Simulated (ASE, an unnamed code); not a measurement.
ZrB2 (AlB2 type), cell Zr36B72, with the crystal as the starting point [in the CHGNet run: it stayed crystalline; mean temperature 298 K (target 300 K); density 5.98 g/cm³], 300 K. 6 frames were taken from MD with the machine-learned potential CHGNet 0.3.0 (ASE) and computed both with PBE run with the unnamed code and with the machine-learned potential CHGNet 0.3.0.

```yaml
plane_wave_cutoff: 420 eV
k-points: one point, (1/4, 1/4, 1/4)
Fermi-Dirac width: 0.086 eV
spin: not polarised; no spin-orbit coupling
```

The cell was prepared with CHGNet: settle: 640 steps of 1.5 fs, 300 K, Langevin with a Berendsen-type barostat every 10 steps; hold: 300 steps, 300 K, NVT (Langevin) at the mean cell. The single k-point off the zone centre breaks the cell's symmetry and adds a spurious shear stress. A crystal that survives a few picoseconds in a small periodic cell needn't be the stable phase at this temperature. Nuclei are classical, so zero-point motion is missing. On the run's last frame a denser k-mesh moved the forces by 0.057 eV/Å rms, the static pressure by 0.01 GPa and the free energy by 1 meV/atom, which is about how far such values are converged.

Problem. Is the potential accurate for this state? Give its errors.

Solution. 
```yaml
rms force component in DFT: 0.87 eV/Å
rms force difference, CHGNet less DFT: 0.428 eV/Å
relative_force_difference: 49 %
slope of CHGNet against DFT forces: 0.53
rms_difference_of_relative_energies: 2.0 meV/atom
spread of DFT energies over the frames: 3.6 meV/atom
static pressure, CHGNet less DFT: +0.98 GPa
force_difference_by_element: B 0.338, Zr 0.566 eV/Å
```
Forces are off by 49 % of their rms size. The potential was trained on another code's PBE and PBE+U relaxation paths of database crystals (MPtrj), so part of the difference is that of settings: a denser k-mesh moves the DFT forces of one frame by 0.057 eV/Å rms and its pressure by 0.01 GPa.
